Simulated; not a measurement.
Take CdS in the zinc blende structure (space group F-43m, No. 216; a = 5.927 Å) as the base. Axes: x, y, z lie along the cube axes.

All numbers come from an electronic-structure code, PBE, PAW, cutoff 420 eV, without spin-orbit coupling, earlier PAW set.

Before the change:

| Quantity | Result |
|---|---|
| Electron mass | 0.12 mₑ (at Γ) |
| Band gap | 1.04 eV |
| Valence-band top at Γ | 0.00, 0.00, 0.00 eV |
| Shortest interatomic distance | 2.567 Å |

Modification: biaxial strain +1.06 %, plane normal [001], relaxed out of plane (Cartesian); in-plane vectors clamped, the third vector and the atoms free.

### Question
What happens to the electron mass?

### Answer
The electron mass stays 0.12 mₑ (at Γ).

### Question
What happens to the band gap?

### Answer
The band gap decreases by 0.06 eV (1.04 eV → 0.98 eV).

### Question
Estimate the effect on the valence-band top at Γ.

### Answer
The valence-band top at Γ (three highest levels, from the VBM) goes from 0.00, 0.00, 0.00 eV to 0.00, -0.07, -0.07 eV.

### Question
What does the calculation give for the shortest interatomic distance after the change?

### Answer
The shortest interatomic distance increases by 0.005 Å to 2.572 Å.

Masses are band curvatures over ±0.01 Å⁻¹ around the edge. No phonon test of stability was made.
